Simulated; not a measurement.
A structure of Ni, three planes-slab on Bi-slab (a run towards one local minimum of the spacing) (layers strained to one cell; started ferromagnetic) off equilibrium:

```
CELL_PARAMETERS angstrom
      8.85954     0.00000     0.00000
     -4.42977     7.67259     0.00000
      0.00000     0.00000    33.84800
ATOMIC_POSITIONS crystal
  Bi 0.00000 0.00000 0.26589
  Bi 0.00000 0.50000 0.26589
  Bi 0.50000 0.00000 0.26589
  Bi 0.50000 0.50000 0.26589
  Bi 0.16667 0.33333 0.31316
  Bi 0.16667 0.83333 0.31316
  Bi 0.66667 0.33333 0.31316
  Bi 0.66667 0.83333 0.31316
  Bi 0.33333 0.16667 0.38112
  Bi 0.33333 0.66667 0.38112
  Bi 0.83333 0.16667 0.38112
  Bi 0.83333 0.66667 0.38112
  Bi 0.00000 0.00000 0.42839
  Bi 0.00000 0.50000 0.42839
  Bi 0.50000 0.00000 0.42839
  Bi 0.50000 0.50000 0.42839
  Bi 0.16667 0.33333 0.49634
  Bi 0.16667 0.83333 0.49634
  Bi 0.66667 0.33333 0.49634
  Bi 0.66667 0.83333 0.49634
  Bi 0.33333 0.16667 0.54361
  Bi 0.33333 0.66667 0.54361
  Bi 0.83333 0.16667 0.54361
  Bi 0.83333 0.66667 0.54361
  Ni 0.25641 0.35897 0.61593
  Ni 0.33333 0.66667 0.61593
  Ni 0.41026 0.97436 0.61593
  Ni 0.48718 0.28205 0.61593
  Ni 0.56410 0.58974 0.61593
  Ni 0.64103 0.89744 0.61593
  Ni 0.71795 0.20513 0.61593
  Ni 0.79487 0.51282 0.61593
  Ni 0.87180 0.82051 0.61593
  Ni 0.94872 0.12820 0.61593
  Ni 0.02564 0.43590 0.61593
  Ni 0.10256 0.74359 0.61593
  Ni 0.17949 0.05128 0.61593
  Ni 0.30769 0.23077 0.67502
  Ni 0.38461 0.53846 0.67502
  Ni 0.46154 0.84615 0.67502
  Ni 0.53846 0.15385 0.67502
  Ni 0.61538 0.46154 0.67502
  Ni 0.69231 0.76923 0.67502
  Ni 0.76923 0.07692 0.67502
  Ni 0.84615 0.38462 0.67502
  Ni 0.92308 0.69231 0.67502
  Ni 0.00000 0.00000 0.67502
  Ni 0.07692 0.30769 0.67502
  Ni 0.15385 0.61538 0.67502
  Ni 0.23077 0.92308 0.67502
  Ni 0.12820 0.17949 0.73411
  Ni 0.20513 0.48718 0.73411
  Ni 0.28205 0.79487 0.73411
  Ni 0.35897 0.10256 0.73411
  Ni 0.43590 0.41026 0.73411
  Ni 0.51282 0.71795 0.73411
  Ni 0.58974 0.02564 0.73411
  Ni 0.66667 0.33333 0.73411
  Ni 0.74359 0.64103 0.73411
  Ni 0.82051 0.94872 0.73411
  Ni 0.89744 0.25641 0.73411
  Ni 0.97436 0.56410 0.73411
  Ni 0.05128 0.87179 0.73411
```
Starting moments (μB, in the order of the record's atoms Bi Bi Bi Bi Bi Bi Bi Bi Bi Bi Bi Bi Bi Bi Bi Bi Bi Bi Bi Bi Bi Bi Bi Bi Ni Ni Ni Ni Ni Ni Ni Ni Ni Ni Ni Ni Ni Ni Ni Ni Ni Ni Ni Ni Ni Ni Ni Ni Ni Ni Ni Ni Ni Ni Ni Ni Ni Ni Ni Ni): 0.0 0.0 0.0 0.0 0.0 0.0 0.0 0.0 0.0 0.0 0.0 0.0 0.0 0.0 0.0 0.0 0.0 0.0 0.0 0.0 0.0 0.0 0.0 0.0 0.7 0.7 0.7 0.7 0.7 0.7 0.7 0.7 0.7 0.7 0.7 0.7 0.7 0.7 0.7 0.7 0.7 0.7 0.7 0.7 0.7 0.7 0.7 0.7 0.7 0.7 0.7 0.7 0.7 0.7 0.7 0.7 0.7 0.7 0.7 0.7.

Level of theory: PBE+D3(BJ) (plane waves to 420 eV, PAW). No spin–orbit coupling. Its k-point mesh 4×4×1, Fermi–Dirac width 0.05 eV. A dipole correction is on.

Task: What forces act on the atoms (eV/Å, in the order given)?

Result: 
| atom | Fx | Fy | Fz |
|---|---|---|---|
| Bi1 | 0.000 | 0.000 | -0.539 |
| Bi2 | -0.001 | 0.001 | -0.542 |
| Bi3 | 0.001 | 0.001 | -0.542 |
| Bi4 | 0.000 | -0.002 | -0.542 |
| Bi5 | 0.002 | 0.000 | 0.342 |
| Bi6 | -0.001 | -0.002 | 0.342 |
| Bi7 | 0.000 | 0.000 | 0.338 |
| Bi8 | -0.001 | 0.001 | 0.342 |
| Bi9 | -0.009 | 0.003 | -0.356 |
| Bi10 | 0.000 | 0.000 | -0.359 |
| Bi11 | 0.002 | -0.010 | -0.356 |
| Bi12 | 0.007 | 0.007 | -0.356 |
| Bi13 | 0.000 | 0.000 | 0.490 |
| Bi14 | -0.014 | 0.007 | 0.522 |
| Bi15 | 0.013 | 0.009 | 0.522 |
| Bi16 | 0.001 | -0.016 | 0.522 |
| Bi17 | 0.016 | 0.038 | -0.471 |
| Bi18 | 0.025 | -0.033 | -0.471 |
| Bi19 | 0.000 | 0.000 | -0.573 |
| Bi20 | -0.041 | -0.005 | -0.471 |
| Bi21 | -0.034 | -0.013 | 1.074 |
| Bi22 | 0.000 | 0.000 | 0.108 |
| Bi23 | 0.028 | -0.022 | 1.074 |
| Bi24 | 0.005 | 0.036 | 1.074 |
| Ni25 | 0.001 | -0.005 | -0.238 |
| Ni26 | 0.000 | 0.000 | 0.653 |
| Ni27 | 0.008 | -0.005 | -0.210 |
| Ni28 | 0.069 | 0.065 | -0.174 |
| Ni29 | -0.008 | -0.005 | -0.210 |
| Ni30 | 0.004 | 0.003 | -0.238 |
| Ni31 | -0.090 | 0.027 | -0.174 |
| Ni32 | 0.022 | -0.092 | -0.174 |
| Ni33 | 0.001 | 0.095 | -0.172 |
| Ni34 | 0.082 | -0.048 | -0.172 |
| Ni35 | 0.000 | 0.009 | -0.210 |
| Ni36 | -0.005 | 0.002 | -0.238 |
| Ni37 | -0.083 | -0.047 | -0.172 |
| Ni38 | -0.031 | 0.026 | 0.093 |
| Ni39 | 0.026 | -0.016 | 0.020 |
| Ni40 | 0.001 | 0.030 | 0.020 |
| Ni41 | 0.045 | 0.019 | -0.028 |
| Ni42 | -0.006 | -0.048 | -0.028 |
| Ni43 | -0.017 | 0.022 | -0.016 |
| Ni44 | -0.007 | -0.040 | 0.093 |
| Ni45 | -0.039 | 0.029 | -0.028 |
| Ni46 | 0.038 | 0.014 | 0.093 |
| Ni47 | 0.000 | 0.000 | -0.079 |
| Ni48 | 0.027 | 0.004 | -0.016 |
| Ni49 | -0.027 | -0.014 | 0.020 |
| Ni50 | -0.010 | -0.025 | -0.016 |
| Ni51 | -0.002 | -0.004 | 0.030 |
| Ni52 | -0.004 | 0.012 | 0.022 |
| Ni53 | 0.013 | -0.003 | 0.022 |
| Ni54 | -0.008 | 0.001 | 0.029 |
| Ni55 | 0.006 | -0.001 | 0.064 |
| Ni56 | -0.009 | -0.009 | 0.022 |
| Ni57 | -0.002 | 0.006 | 0.064 |
| Ni58 | 0.000 | 0.000 | 0.000 |
| Ni59 | 0.005 | 0.007 | 0.029 |
| Ni60 | 0.005 | 0.000 | 0.030 |
| Ni61 | 0.003 | -0.008 | 0.029 |
| Ni62 | -0.004 | -0.005 | 0.064 |
| Ni63 | -0.003 | 0.004 | 0.030 |
